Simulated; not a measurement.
The reference is YN in the rock salt structure (space group Fm-3m, No. 225; a = 4.896 Å). Axes: x, y, z lie along the cube axes.

Computed with r2SCAN (PAW, no spin-orbit coupling).

Before the change:

| Item | Result |
|---|---|
| Smallest direct gap | 0.98 eV |
| Valley order | X along ⟨100⟩ 0.58 eV |

It is then changed as follows: uniaxial strain ε_zz = −1.50 %, all other strain components held at zero; the atoms relax in the strained cell.

Q: What does the calculation give for the smallest direct gap after the change?

A: The smallest direct gap drops by 0.08 eV (0.98 eV → 0.90 eV).

Q: How does this affect the valley order?

A: The valley order (the lowest conduction-band minima on the path, energy above the VBM, named in the base's zone) becomes X along [001] 0.48 eV; X along [100] 0.53 eV (base: X along ⟨100⟩ 0.58 eV).

No phonon test of stability was made.
